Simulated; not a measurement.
The reference is LaAlO3 (space group R-3c, No. 167; a = 5.367 Å, c = 13.108 Å (hexagonal axes)). Axes: x lies along a and z along c of the hexagonal cell.

Structures relaxed with Kohn–Sham DFT with the r2SCAN functional, run with PAW and 500 eV plane waves, no SOC, earlier PAW set.

Base:

Simulated powder pattern, Cu Kα1, λ = 1.54056 Å (kinematic, ideal powder, no thermal factors, no anomalous dispersion; the 10 strongest lines at most, above 2 %, up to 2θ = 90°):

```json
[
 {"2θ (°)": "23.44", "I/Imax (%)": "92", "hkl": "(012)"},
 {"2θ (°)": "33.36", "I/Imax (%)": "99", "hkl": "(110)"},
 {"2θ (°)": "33.43", "I/Imax (%)": "100", "hkl": "(104)"},
 {"2θ (°)": "41.18", "I/Imax (%)": "62", "hkl": "(202)"},
 {"2θ (°)": "41.29", "I/Imax (%)": "21", "hkl": "(006)"},
 {"2θ (°)": "47.95", "I/Imax (%)": "71", "hkl": "(024)"},
 {"2θ (°)": "53.99", "I/Imax (%)": "21", "hkl": "(122)"},
 {"2θ (°)": "54.09", "I/Imax (%)": "20", "hkl": "(116)"},
 {"2θ (°)": "59.67", "I/Imax (%)": "39", "hkl": "(214)"},
 {"2θ (°)": "70.23", "I/Imax (%)": "21", "hkl": "(208)"}
]
```

After one change:

Simulated powder pattern, Cu Kα1, λ = 1.54056 Å (kinematic, ideal powder, no thermal factors, no anomalous dispersion; the 10 strongest lines at most, above 2 %, up to 2θ = 90°):

```json
[
 {"2θ (°)": "23.18", "I/Imax (%)": "31"},
 {"2θ (°)": "23.45", "I/Imax (%)": "31"},
 {"2θ (°)": "23.72", "I/Imax (%)": "30"},
 {"2θ (°)": "33.05", "I/Imax (%)": "33"},
 {"2θ (°)": "33.37", "I/Imax (%)": "100"},
 {"2θ (°)": "33.44", "I/Imax (%)": "33"},
 {"2θ (°)": "33.83", "I/Imax (%)": "33"},
 {"2θ (°)": "47.38", "I/Imax (%)": "25"},
 {"2θ (°)": "47.95", "I/Imax (%)": "24"},
 {"2θ (°)": "48.54", "I/Imax (%)": "22"}
]
```

**Question.** Name the change that was made.
(A) strain tensor (xx, yy, zz, yz, xz, xy) = (−0.36, −1.54, +2.62, +1.49, −1.28, +1.04) %
(B) tensor shear ε_xz = +2.54 %
(C) uniaxial strain ε_xx = +2.24 %
(D) tensor shear ε_xz = −1.39 %

**Answer.** D, tensor shear ε_xz = −1.39 %. Its volume per atom is 10.90 Å³ against 10.90 Å³, and its space group is P-1 (No. 2).

Stability against distortions was not tested.
